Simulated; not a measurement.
Step 2 of the relaxation of Zn on the Li site in rock-salt LiF, charge 0: positions (Å) and forces (eV/Å). Method: PBE, PAW (plane waves to 420 eV). 2×2×2 shifted k-points, spin-polarised from a moment of 1 μB. The relaxation began from the geometry relaxed at the charge before, with small random moves.

```
64
Lattice="8.1365 0.0000 0.0000 0.0000 8.1365 0.0000 0.0000 0.0000 8.1365" Properties=species:S:1:pos:R:3:forces:R:3 pbc="T T T"
Zn    -0.0292     0.0193     0.0035    0.0762   -0.2541    0.0222
Li     0.0115     2.0803     2.0752   -0.0065   -0.1206   -0.0618
Li     2.1129     0.0045     2.0913   -0.2534   -0.0236   -0.1642
Li     2.0662     2.0881     0.0174   -0.0525   -0.1614   -0.0396
F      0.0002     0.0121     2.1226   -0.0464    0.0099    1.1687
F      0.0147     2.1116     0.0179   -0.0373    1.3474   -0.0506
F      2.0963     0.0274     0.0054    1.2078   -0.0585   -0.0286
F      2.0398     2.0280     2.0310    0.0987    0.1910    0.1608
Li    -0.0001     0.0042     4.0680    0.0008    0.0187    0.0206
Li    -0.0080     2.0884     6.0611    0.0150   -0.1626    0.0737
Li     2.0788    -0.0056     6.0562   -0.1409    0.0638    0.1444
Li     2.0443     2.0470     4.0760   -0.0649   -0.0639   -0.0120
F     -0.0228     0.0160     6.0359    0.0390   -0.0203   -1.2605
F     -0.0045     2.0458     4.0662    0.0019    0.1722    0.0268
F      2.0388     0.0065     4.0666    0.1576   -0.0019    0.0503
F      2.0338     2.0243     6.0973    0.0705    0.1932   -0.0977
Li    -0.0001     4.0727     0.0028    0.0218    0.0549    0.0351
Li    -0.0269     6.0520     2.1023    0.0884    0.1739   -0.2097
Li     2.0411     4.0805     2.0501   -0.0511    0.0177   -0.0558
Li     2.0837     6.0552    -0.0092   -0.1847    0.1786    0.0747
F      0.0033     4.0739     2.0474    0.0056   -0.0408    0.1309
F      0.0061     6.0260     0.0181   -0.0178   -1.1798   -0.0675
F      2.0394     4.0712    -0.0043    0.1378    0.0193   -0.0026
F      2.0400     6.1242     2.0357    0.1119   -0.1889    0.1188
Li    -0.0041     4.0679     4.0680    0.0032   -0.0106   -0.0285
Li     0.0138     6.0271     6.0379   -0.0793    0.2673    0.2009
Li     2.0456     4.0732     6.0952   -0.0309   -0.0334    0.0467
Li     2.0437     6.0988     4.0834   -0.0457    0.0718   -0.0816
F     -0.0030     4.0840     6.0966    0.0264   -0.0699   -0.1282
F     -0.0021     6.1038     4.0678    0.0009   -0.1665    0.0544
F      2.0304     4.0780     4.0701    0.0382   -0.0097    0.0272
F      2.0321     6.1342     6.1019    0.0988   -0.2241   -0.1001
Li     4.0622     0.0059    -0.0026   -0.0041    0.0357   -0.0063
Li     4.0650     2.0502     2.0459   -0.0177   -0.0339   -0.0674
Li     6.0423     0.0282     2.0921    0.1599   -0.0427   -0.1575
Li     6.0554     2.1201    -0.0013    0.0588   -0.2312   -0.0077
F      4.0631     0.0053     2.0440    0.0921    0.0009    0.1415
F      4.0631     2.0479     0.0015    0.0103    0.1745    0.0028
F      6.0150     0.0208    -0.0164   -1.2768   -0.0266    0.0648
F      6.0885     2.0634     2.0356   -0.0721    0.0204    0.1037
Li     4.0645     0.0028     4.0717   -0.0157    0.0091    0.0044
Li     4.0591     2.0496     6.0930   -0.0003   -0.0504    0.0734
Li     6.0197    -0.0071     6.0352    0.2286    0.0227    0.1970
Li     6.0889     2.0599     4.0675    0.0581   -0.0596    0.0164
F      4.0718     0.0052     6.0961   -0.0642    0.0030   -0.1600
F      4.0655     2.0415     4.0720    0.0011    0.0418   -0.0136
F      6.0872     0.0071     4.0696   -0.1547    0.0145   -0.0391
F      6.0945     2.0649     6.1041   -0.0786    0.0692   -0.1124
Li     4.0639     4.0716     0.0034   -0.0359   -0.0266   -0.0030
Li     4.0645     6.1002     2.0467   -0.0191    0.0348   -0.0367
Li     6.0869     4.0636     2.0507    0.0576    0.0251   -0.0301
Li     6.0289     6.0241     0.0006    0.2175    0.2439   -0.0057
F      4.0613     4.0761     2.0380   -0.0055    0.0001    0.0293
F      4.0660     6.1030     0.0031   -0.0120   -0.1569    0.0006
F      6.0913     4.0723     0.0007   -0.1270    0.0052   -0.0064
F      6.1064     6.0837     2.0511   -0.1784   -0.0118    0.0438
Li     4.0646     4.0724     4.0653   -0.0007    0.0076    0.0096
Li     4.0741     6.0956     6.0871   -0.0095    0.0513    0.0502
Li     6.0878     4.0650     6.0895    0.0189    0.0367    0.0222
Li     6.0852     6.0949     4.0592    0.0471    0.0430    0.0329
F      4.0570     4.0766     6.1043   -0.0059    0.0017   -0.0436
F      4.0620     6.1086     4.0721    0.0035   -0.0439   -0.0159
F      6.1008     4.0743     4.0681   -0.0482   -0.0081    0.0196
F      6.0744     6.1033     6.0936   -0.0159   -0.1411   -0.0757
```

The cell's energy here lies 0.52 eV above the relaxed end, reached after 5 steps.
